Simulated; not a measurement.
The reference is CuI in the wurtzite structure (space group P6_3mc, No. 186; a = 4.187 Å, c = 6.898 Å). Axes: x lies along a and z along c of the hexagonal cell.

Modification: uniaxial strain ε_yy = +3.86 %, all other strain components held at zero; the atoms relax in the strained cell.

Levels (PAW): PBEsol (420 eV, no SOC); r2SCAN (500 eV, no spin-orbit coupling); HSE06 (420 eV, without spin-orbit coupling).

At the geometry relaxed with PBEsol, these levels gave the following band gaps, in shuffled order: (a) 2.70 eV, (b) 1.09 eV, (c) 1.72 eV.

Match each gap to its level.

(a) HSE06; (b) PBEsol; (c) r2SCAN.

Single points use the geometry relaxed with PBEsol. Spin-orbit coupling, missing from the scalar runs, can matter with I. No phonon test of stability was made. All final runs are without spin polarisation. This is not the structure that CuI has at room temperature and ambient pressure.
